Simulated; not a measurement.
System: cubic perovskite RbZnF3. Method: PBE (PAW).

Run with plane-wave cutoff 520 eV, 8×8×8 k mesh, Fermi–Dirac smearing 0.01 eV, scalar-relativistic PAW data made under PBE.

A third-order Birch–Murnaghan fit to the energies gives V0 = 14.687 Å³/atom, B0 = 67.9 GPa, B′ = 4.7.

```
V (Å³/atom)  P (GPa)
-----------  -------
13.806             …
14.100          3.05
14.393          1.44
14.687          0.00
14.981         -1.28
15.275             …
15.568         -3.44
```

### Question
Estimate the withheld pressures from this fit; the answers are the runs' own values.

### Answer

- 13.806, P (GPa): 4.87
- 15.275, P (GPa): -2.42

The formula P = (3/2) B0 (x^(7/3) − x^(5/3)) [1 + (3/4)(B′ − 4)(x^(2/3) − 1)] with x = V0/V meets the computed pressures within 0.02 GPa when these rounded values are put in.

Measured, for comparison: equilibrium volume per atom 14.01 Å³/atom (temperature not stated, no zero-point or thermal correction; as tabulated in Moreira and Dias (2007), arXiv:cond-mat/0703451). Computed less measured: equilibrium volume per atom +4.9 %.

Note: the relaxation could not lower the start's symmetry, so the cell can be a saddle point above a distorted one.

The computed numbers hold no vibrational or temperature effects.

The program is a code for electronic structure.
